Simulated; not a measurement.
# Effect of uniaxial strain ε_xx = −2.23 % on Ge

Base system: Ge (space group P6_3/mmc, No. 194; a = 4.067 Å, c = 13.336 Å; a cell from a computed database, its experimental status unchecked). Axes: x lies along a and z along c of the hexagonal cell.

Modification: the cell is compressed by 2.23 % along x with no lateral relaxation, atoms relaxed at fixed cell.

Calculations: PBE, PAW, 420 eV (without spin-orbit coupling), earlier PAW set. Settings: 9×9×3 k-points, 0.05 eV Fermi–Dirac smearing.

| quantity | base | changed | shift |
|---|---|---|---|
| volume per atom | 23.88 Å³ | 23.35 Å³ | -0.53 Å³ |
| space group | P6_3/mmc (No. 194) | Cmcm (No. 63) | – |
| energy relative to the base (free energy F) | 0 meV/atom | +4.7 meV/atom | +4.7 meV/atom |
| pressure (mean of the normal stresses, compression positive) | 0.0 GPa | 1.4 GPa | +1.4 GPa |
| band gap | zero | zero | – |
| stress (xx, yy, zz, yz, xz, xy; compression positive) (rough) | – | (2.9, 0.7, 0.5, 0.0, 0.0, 0.0) GPa | – |

Cost of the whole job for the changed cell (relaxation, final SCF and bands): about 2.0 core-minutes (a rough figure).

A case with no gap was solved on a k-mesh chosen for an insulator, which is coarse for it. Without a gap, meshes like the base's 9×9×3 leave anisotropic stresses uncertain by several tenths of a GPa, and small strain energies with them. Stability against distortions was not tested. This is not the structure that Ge has at room temperature and ambient pressure. The zero or small gap of Ge can change with the level of theory.
